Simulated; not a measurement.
The reference is SiO2 in the rutile structure (space group P4_2/mnm, No. 136).

```yaml
crystal:
  lattice:
    - [4.19450, 0.00000, 0.00000]
    - [0.00000, 4.19450, 0.00000]
    - [0.00000, 0.00000, 2.67848]
  atoms:
    - { symbol: Si, position: [0.00000, 0.00000, 0.00000] }
    - { symbol: Si, position: [0.50000, 0.50000, 0.50000] }
    - { symbol: O, position: [0.30606, 0.30606, 0.00000] }
    - { symbol: O, position: [0.80606, 0.19394, 0.50000] }
    - { symbol: O, position: [0.19394, 0.80606, 0.50000] }
    - { symbol: O, position: [0.69394, 0.69394, 0.00000] }
```

Calculations: Kohn–Sham DFT with the PBEsol functional, run with PAW and 420 eV plane waves, without spin-orbit coupling.

Base values:

Valley order: Γ 5.35 eV; A (1/2, 1/2, 1/2) 6.97 eV
Electron mass: 0.37 mₑ along c, 0.47 mₑ across (at Γ)

It is then changed as follows: cell and atoms relaxed at a pressure of 30 GPa.

**Question.** Predict the new valley order and electron mass.

**Answer.** The valley order (the lowest conduction-band minima on the path, energy above the VBM, named in the base's zone) changes from Γ 5.35 eV; A (1/2, 1/2, 1/2) 6.97 eV to Γ 6.62 eV; A (1/2, 1/2, 1/2) 7.87 eV; the electron mass goes from 0.37 mₑ along c, 0.47 mₑ across (at Γ) to 0.26 mₑ along c, 0.85 mₑ across (at Γ).

The levels and masses belong to the bands next to the band gap. Load acts through the strain it causes; cell and atoms are relaxed under it. Masses are band curvatures over ±0.01 Å⁻¹ around the edge. Whether these cells are dynamically stable was not tested. No other phases were tried under pressure.
